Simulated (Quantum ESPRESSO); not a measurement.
Quantum ESPRESSO run on LuIr2 (Fd-3m, 6 atoms in the cell): self-consistent single point.

Level of theory: LDA (PZ), SSSP 1.1.2 efficiency (PBE) pseudopotentials (plane waves; Quantum ESPRESSO).

```xyz
6
Lattice="0.0000 3.6889 3.6889 3.6889 0.0000 3.6889 3.6889 3.6889 0.0000" Properties=species:S:1:pos:R:3 pbc="T T T"
Lu     5.5334     5.5334     5.5334
Lu     3.6889     3.6889     3.6889
Ir     2.7667     0.9222     2.7667
Ir     0.9222     0.9222     0.9222
Ir     0.9222     2.7667     2.7667
Ir     2.7667     2.7667     0.9222
```

Reference input (self-consistent single point, DFT, PBEsol, plane waves, SSSP 1.1.2 efficiency (PBE) pseudopotentials): ecutwfc = 50 Ry; ecutrho = 400 Ry; occupations = smearing; smearing = fd; degauss = 0.0099958 Ry; input_dft = pbesol; potentials = {Lu: Lu.GGA-PBE-paw-v1.0.UPF, Ir: Ir_pbe_v1.2.uspp.F.UPF}; K_POINTS = automatic 6 6 6 0 0 0; conv_thr = 1e-10 Ry; mixing_beta = 0.7. This run's input differs from it in these lines:

```diff
@@ -17,3 +17,3 @@
     degauss = 0.0099958
-    input_dft = 'pbesol'
+    input_dft = 'pz'
 /
```

Output, abridged:

```
     Self-consistent Calculation

     iteration #  1     ecut=    50.00 Ry     beta= 0.70

---- Real-time Memory Report at c_bands before calling an iterative solver
           857 MiB given to the printing process from OS
           138 MiB allocation reported by mallinfo(arena+hblkhd)
------------------

     negative rho (up, down):  1.216E+00 0.000E+00

     total energy              =   -2848.47544850 Ry
     estimated scf accuracy    <       4.41020883 Ry

     iteration #  2     ecut=    50.00 Ry     beta= 0.70

---- Real-time Memory Report at c_bands before calling an iterative solver
   [... lines left out ...]
           961 MiB given to the printing process from OS
           166 MiB allocation reported by mallinfo(arena+hblkhd)
------------------

     negative rho (up, down):  1.262E+00 0.000E+00

     total energy              =   -2851.27416346 Ry
     estimated scf accuracy    <          1.4E-10 Ry

     iteration # 12     ecut=    50.00 Ry     beta= 0.70

---- Real-time Memory Report at c_bands before calling an iterative solver
           961 MiB given to the printing process from OS
           166 MiB allocation reported by mallinfo(arena+hblkhd)
------------------

     negative rho (up, down):  1.262E+00 0.000E+00
     End of self-consistent calculation

   [... 6 lines left out ...]

   [... 6 lines left out ...]

   [... 6 lines left out ...]

   [... 6 lines left out ...]

     the Fermi energy is    21.9655 ev

!    total energy              =   -2851.27416346 Ry
     estimated scf accuracy    <          2.6E-12 Ry
     smearing contrib. (-TS)   =      -0.01874350 Ry
     internal energy E=F+TS    =   -2851.25541996 Ry

      -> PAW hartree energy AE =     982.94792978 Ry
      -> PAW hartree energy PS =    -846.74758977 Ry
      -> PAW xc energy AE      =   -1163.66357845 Ry
      -> PAW xc energy PS      =      79.06865630 Ry
      -> total E_H with PAW    =     537.16913952 Ry
      -> total E_XC with PAW   =   -1366.79408105 Ry

     convergence has been achieved in  12 iterations

     negative rho (up, down):  1.262E+00 0.000E+00

   [... lines left out ...]
     Total force =     0.000000     Total SCF correction =     0.000000
   [... lines left out ...]

     negative rho (up, down):  1.262E+00 0.000E+00
          total   stress  (Ry/bohr**3)                   (kbar)     P=        4.77
   0.00003240  -0.00000000  -0.00000000            4.77       -0.00       -0.00
  -0.00000000   0.00003240  -0.00000000           -0.00        4.77       -0.00
  -0.00000000  -0.00000000   0.00003240           -0.00       -0.00        4.77

   JOB DONE.
```

The run converged in 12 iterations. Against the reference run the pressure goes from 5.23 to 0.48 GPa.

The starting cell comes from a database of computed structures (which also holds hypothetical and non-ambient phases and stackings), without a prior relaxation at this level. Its lattice was rescaled by a random factor within 2.5 % of one. Spin polarisation is off.

Cost on one core of a shared machine: roughly 2 min.
